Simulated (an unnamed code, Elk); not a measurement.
An Elk input for a self-consistent single point of KF (Fm-3m, 2 atoms in the cell) (DFT, PBEsol, all-electron FP-LAPW, Elk's shipped species files, default APW+lo basis):

```
tasks
  0

xctype
  22

stype
  0

swidth
  0.0001

maxscl
  100

avec
    0.0000000000    5.0196284822    5.0196284822
    5.0196284822    0.0000000000    5.0196284822
    5.0196284822    5.0196284822    0.0000000000

atoms
  2
  'K.in'
  1
  0.0000000000  0.0000000000  0.0000000000    0.0 0.0 0.0
  'F.in'
  1
  0.5000000000  0.5000000000  0.5000000000    0.0 0.0 0.0

ngridk
  6 6 6
```

Task: Translate this input to the unnamed code.

Result: This is the input that was run; spellings and numerical settings could be chosen otherwise.

Unnamed-code input:
```yaml
# KF
crystal:
  lattice:
    - [0.00000000, 2.65627300, 2.65627300]
    - [2.65627300, 0.00000000, 2.65627300]
    - [2.65627300, 2.65627300, 0.00000000]
  atoms:
    - { symbol: K, position: [0.00000000, 0.00000000, 0.00000000] }
    - { symbol: F, position: [0.50000000, 0.50000000, 0.50000000] }
kpoints:
  mp_grid:
    grid: [6, 6, 6]
hamiltonian:
  xc: pbesol
  pseudopotentials:
    paw: { folder: ./paw }
    kind: paw
scf:
  occupations:
    method: fixed
output:
  forces: true
  eigenvalues: true
  stress: true
```

Basis, cutoffs, solver keys and any potentials are the target program's own. This input uses DFT, PBEsol, plane waves, PAW files made with PBE. Both were run: gap on the mesh 6.321 eV in Elk and 6.135 in the unnamed code.

On Elk: the starting cell comes from a database of computed structures (which also holds hypothetical and non-ambient phases and stackings), without a prior relaxation at this level. Its lattice was rescaled by a random factor within 2.5 % of one. Values depend on the basis (sphere radii, cutoffs, local orbitals), which need not be converged.

On the unnamed code: the starting cell comes from a database of computed structures (which also holds hypothetical and non-ambient phases and stackings), without a prior relaxation at this level. Its lattice was rescaled by a random factor within 2.5 % of one.
